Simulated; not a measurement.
Base system: WC (space group P-6m2, No. 187; a = 2.922 Å, c = 2.846 Å; relaxed with 0.1 eV smearing). Axes: x lies along a and z along c of the hexagonal cell.

Calculations: PBE/PAW, no spin-orbit coupling.

Strains are applied to the cell and any free atomic positions relax.

One change was made to it. Results:

| quantity | base | after |
|---|---|---|
| energy relative to the base (free energy F) | 0 meV/atom | +52 meV/atom |
| pressure (mean of the normal stresses, compression positive) | 0.0 GPa | -22.0 GPa |
| band gap | zero | zero |

**Question.** What was done to the base?
A. isotropic strain +1.07 %
B. isotropic strain +3.26 %
C. strain tensor (xx, yy, zz, yz, xz, xy) = (+1.59, −0.99, +0.45, +1.15, −0.31, −0.43) %
D. isotropic strain +2.21 %

**Answer.** D, isotropic strain +2.21 %. For comparison, the energy relative to the base in the other runs: isotropic strain +1.07 % gives +13 meV/atom; strain tensor (xx, yy, zz, yz, xz, xy) = (+1.59, −0.99, +0.45, +1.15, −0.31, −0.43) % gives +12 meV/atom; isotropic strain +3.26 % gives +109 meV/atom.

No phonon test of stability was made. All final runs are without spin polarisation.
